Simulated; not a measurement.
Antifluorite Li₂Te, treated with PBEsol+SOC (PAW).

Input file:

Input:
```yaml
crystal:
  lattice:
    - [0.0, 3.2009756228, 3.2009756228]
    - [3.2009756228, 0.0, 3.2009756228]
    - [3.2009756228, 3.2009756228, 0.0]
  atoms:
    - { symbol: Li, position: [0.25, 0.25, 0.25] }
    - { symbol: Li, position: [0.75, 0.75, 0.75] }
    - { symbol: Te, position: [0.0, 0.0, 0.0] }
basis:
  ecutwfc: 520
  ecutrho_ratio: 4
  xc_grid: 2
kpoints:
  mp_grid: { grid: [10, 10, 10] }
hamiltonian:
  xc: pbesol
  dispersion: none
  pseudopotentials: { kind: paw }
scf:
  occupations: { method: fermi_dirac, width: 0.01 }
  convergence: { dr2_threshold: 0.0000000003 }
output:
  forces: true
  stress: true
  eigenvalues: true
magnetization:
  noncollinear: true
  spin_orbit: true
```

**Question.** How many irreducible k-points, plane waves at Γ does the program set up, and what pressure does the run end with?

**Answer.** 47 irreducible k-points, 1807 plane waves at Γ; P = 0.57 GPa, so the cell is compressed and would expand at this level.

The run printed, among other lines:

```
Crystal: 3 atoms, lattice volume = 65.596 Å³
Basis set: ecut = 520 eV, 1807 PW (Γ), exchange–correlation on 72×72×72 points (8 copies of the dense FFT grid, shifted against one another)
Bands: 30, of which v1, the nominal top of the filled ones, is band 22 counted from 1 (21 counted from 0)
Symmetry: 48 space group operations + 48 with time reversal
k-points: 47 of 1000
Initial density: superposition of atomic densities (chi_scale 0.1, normalization cell, long waves kept (reshape's long-wave potential 0.00 eV rms))
Functional: x = pbesol(κ = 0.804, μ = 0.12345679012345678), c = pbesol(β = 0.046)
SCF 1 converged in 7 iterations: F = -7313.230924 eV  dr2 = 2.29e-10
SCF converged after 7 iterations
Free energy (F): -7313.230924 eV
Internal energy: -7313.230924 eV  (E = F + TS)
E sigma→0 (E₀):  -7313.230924 eV
Fermi energy:    5.418419 eV
--- Forces (eV/Å), atoms counted from 1 ---
  atom   1  Li     0.00000000    -0.00000000    -0.00000000
  atom   2  Li     0.00000000    -0.00000000    -0.00000000
  atom   3  Te     0.00000000    -0.00000000     0.00000000
--- Stress (GPa, compression-positive) ---
        0.571775       0.000000       0.000000
        0.000000       0.571775      -0.000000
       -0.000000       0.000000       0.571775
  P = ⅓ Tr σ = 0.5718 GPa (5.718 kbar)
```

The cell is one volume of an energy–volume scan, off the minimum.

The PAW data were made under PBE.

Cost on a shared machine: around 11 core-seconds (rough).
